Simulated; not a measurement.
The band gap in a series of structures.

Cell A: BaSnO3 (cubic perovskite, Pm-3m), 5 atoms in the cell, k-point mesh 8×8×8 on the run's own vectors.
```
BaSnO3
1.0
    4.17598     0.00000     0.00000
    0.00000     4.17598     0.00000
    0.00000     0.00000     4.17598
Ba Sn O
1 1 3
Cartesian
  2.08799   2.08799   2.08799
  0.00000   0.00000   0.00000
  0.00000   2.08799   0.00000
  2.08799   0.00000   0.00000
  0.00000   0.00000   2.08799
```

Cell B: SrTiO3 (cubic perovskite, Pm-3m), 5 atoms in the cell; spin state with PBE: run without spin, k-point mesh 10×10×10 on the run's own vectors.
```cif
data_O3SrTi
_chemical_formula_sum 'Sr1 Ti1 O3'
_space_group_name_H-M_alt 'Pm-3m'
_space_group_IT_number 221
_space_group_name_Hall '-P 4 2 3'
_cell_length_a 3.93642
_cell_length_b 3.93642
_cell_length_c 3.93642
_cell_angle_alpha 90.000
_cell_angle_beta 90.000
_cell_angle_gamma 90.000
loop_
_atom_site_label
_atom_site_type_symbol
_atom_site_symmetry_multiplicity
_atom_site_Wyckoff_symbol
_atom_site_fract_x
_atom_site_fract_y
_atom_site_fract_z
_atom_site_occupancy
Sr1 Sr 1 a 0.00000 0.00000 0.00000 1
Ti1 Ti 1 b 0.50000 0.50000 0.50000 1
O1 O 3 c 0.00000 0.50000 0.50000 1
```

Computed with an electronic-structure code (plane waves, PAW), the program's default PAW set, cutoff 420 eV, 500 eV for r2SCAN. The structures are at rest with PBE; other levels are single points on them. Neutral cells; Fermi-Dirac smearing of at most 0.05 eV in the solids, energies taken to zero width. The lattices are those relaxed with PBE, so at other levels the solids can be strained, which adds to the spread. No structure search was made; lower ones may exist. The runs are scalar-relativistic, without spin-orbit coupling. A dispersion term ran beside these levels; it doesn't touch the electrons. Gaps are highest filled to lowest empty Kohn-Sham level on the run's k-point mesh, states of defects and surfaces included; edges off the mesh make the true gap smaller, and under 0.08 eV counts as none.

**Question.** Predict the band gap (eV) of each cell with PBE.

**Answer.** 
```csv
system,PBE
A,0.48 (indirect)
B,1.84 (indirect)
```

With PBE the value of B exceeds that of A by 1.36 eV.

**Question.** How do the other levels compare?

**Answer.** 
```json
[
 {"system": "A", "r2SCAN": "1.15 (indirect)"},
 {"system": "B", "r2SCAN": "2.21 (indirect)"}
]
```

With r2SCAN the value of B exceeds that of A by 1.06 eV.

The program is a code for electronic structure.
